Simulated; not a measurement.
# TaAs (0 0 1) on silicon (0 0 1) (film strained to the substrate, started from cuts of the bulks and a machine-learned relaxation; slabs Si48 and Ta20As20, which can lie off the formulas)

A periodic stack without vacuum, TaAs (0 0 1) on silicon (0 0 1) (film strained to the substrate, started from cuts of the bulks and a machine-learned relaxation; slabs Si48 and Ta20As20, which can lie off the formulas): substrate slab Si48, film Ta20As20, surface cells [[2, 0], [2, 2]] and [[-2, 1], [-1, -2]], film strained by -0.1 and -0.1 %, outermost planes Si/Si and Ta/As as cut, which need not be the usual terminations and can put a slab off its formula.

The start was prepared with a machine-learned potential, and the result is one local minimum, with the in-plane cell held and forces under 0.04 eV/Å; the film can end far from its bulk form.

All values below come from PBE (plane waves to 420 eV, PAW). Scalar-relativistic, without spin–orbit coupling; the runs are not spin-polarised; PBE gaps are too small against experiment. Its k-point mesh 4×4×1, Fermi–Dirac width 0.05 eV.

```
Property                                                                                                                  Value
--------------------------------------------------------------------------------  ---------------------------------------------
interface area                                                                                                          59.8 Å²
period                                                                                                                  27.98 Å
heights between the nearest atoms of the two slabs at the two interfaces                                        1.45 and 1.57 Å
Si–Ta contacts across the interfaces within 1.22 times the sum of covalent radii                                21, mean 2.81 Å
As–Si contacts across the interfaces within 1.22 times the sum of covalent radii                                 6, mean 2.50 Å
estimate of the barrier                                                           withheld, since the two interfaces are unlike
slope of the mean potential energy in the substrate                                                              +1.6 MV/cm × e
```

```xyz
88
Lattice="7.7357 0.0000 -0.0178 -0.0001 7.7356 -0.0576 -0.7116 1.7164 27.9733" Properties=species:S:1:pos:R:3 pbc="T T T"
Si    -0.0867     7.8601     2.0634
Si     3.7649     7.6545     2.1818
Si     0.3074     3.8046     2.0916
Si     4.1928     3.9881     2.2074
Si     1.8341     7.3743     0.7758
Si     5.5743     8.0615     0.7552
Si     2.3711     3.5894     0.7847
Si     6.1165     4.2879     0.7953
Si     5.9197     1.9452     4.8915
Si     2.0575     2.0153     4.9011
Si     5.9781     5.8162     4.8770
Si     1.9913     5.8786     4.8922
Si     0.1179     1.9742     3.5689
Si     3.9860     1.9645     3.5046
Si     0.1165     5.8403     3.4101
Si     3.9778     5.8329     3.6375
Si     0.1329     7.8082     7.6499
Si     4.0006     7.8144     7.5469
Si     0.1163     3.9267     7.6799
Si     3.9866     3.9217     7.5775
Si     2.0431     7.8289     6.2312
Si     5.9677     7.7709     6.2243
Si     2.0122     3.9444     6.2656
Si     5.9365     3.8878     6.2502
Si     5.9101     2.0582    10.3927
Si     2.0883     1.9819    10.3999
Si     5.8415     5.9222    10.3135
Si     2.1573     5.8548    10.3210
Si     0.1273     2.0101     9.0685
Si     3.9969     2.0100     8.9861
Si     0.1284     5.8784     9.0477
Si     3.9967     5.8786     8.8745
Si     0.2448     7.6839    12.8855
Si     4.1380     7.9181    13.2535
Si     0.0302     4.1304    12.9061
Si     3.8713     3.9032    13.2856
Si     2.2561     7.7695    11.7021
Si     5.9364     7.8467    11.6881
Si     2.0694     3.9504    11.7229
Si     5.7465     4.0280    11.7217
Si     6.3301     1.2691    15.3695
Si     1.6918     2.8573    15.3650
Si     5.9716     5.0668    15.6838
Si     2.0548     6.8053    15.6781
Si     0.1405     2.0479    13.9053
Si     4.0088     2.0539    14.9179
Si     0.1462     5.9163    14.5488
Si     4.0072     5.9215    14.5172
Ta     0.9780     8.3324    26.0251
Ta     2.4951     5.2774    26.0526
Ta     5.5420     6.7772    26.0226
Ta    -0.6040     3.6859    25.9685
Ta     4.0284     2.0991    26.0862
Ta     1.7092     6.7642    23.0578
Ta     3.2589     3.6614    23.0716
Ta     6.3574     5.2126    23.0671
Ta     0.1551     2.1193    23.1165
Ta     4.7898     8.3142    23.0407
As     3.2626     7.5600    27.1629
As     4.8473     4.3988    27.0995
As     0.1451     6.0310    26.9419
As     1.6789     2.9981    27.1502
As     6.3846     9.0929    26.9065
As     2.4884     1.3590    24.0975
As     4.0253     5.9926    24.0506
As    -0.6145     7.5430    24.0645
As     0.9635     4.4533    24.0530
As     5.5528     2.8929    24.0563
Ta     3.2624     7.5203    20.1312
Ta     4.7831     4.4120    20.1514
Ta     0.1552     5.9677    20.2354
Ta     1.6855     2.8675    20.1062
Ta     6.3559     1.3288    20.1085
Ta     2.5039     1.2345    17.2174
Ta     4.0155     5.9448    17.2525
Ta    -0.6111     7.3670    17.1327
Ta     0.9063     4.5213    17.1484
Ta     5.5255     2.9204    17.1986
As     0.9306     8.3186    21.0968
As     2.4828     5.1895    21.1156
As     5.5681     6.7577    21.1056
As    -0.6185     3.6302    21.1366
As     4.0220     2.1045    21.1089
As     1.6674     6.7376    18.2858
As     3.2163     3.6586    18.1463
As     6.3687     5.1681    18.2877
As     0.1481     2.0829    18.0804
As     4.8182     8.2439    18.1078
```
